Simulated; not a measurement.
Consider a (001) superlattice of 5 layers of CaS and 15 of CdS (both in the rock salt type), in-plane lattice that of CaS; the cell holds Ca5S20Cd15 (CdS held in this type, which need not be the stable form).

Computed with PBE (plane waves to 420 eV, PAW). No spin–orbit coupling; PBE gaps are too small against experiment. Its k-point mesh 8×8×1, Fermi–Dirac width 0.01 eV.

Question: Predict its period and gap.

Answer: 
* **period**: 54.27 Å
* **in-plane lattice vector**: 4.039 Å
* **strain of bulk CdS held on this lattice, in plane and along the normal**: +3.94 %, then -2.96 %
* **PBE gap of the superlattice over the mesh and listed points off it**: 0.12 eV
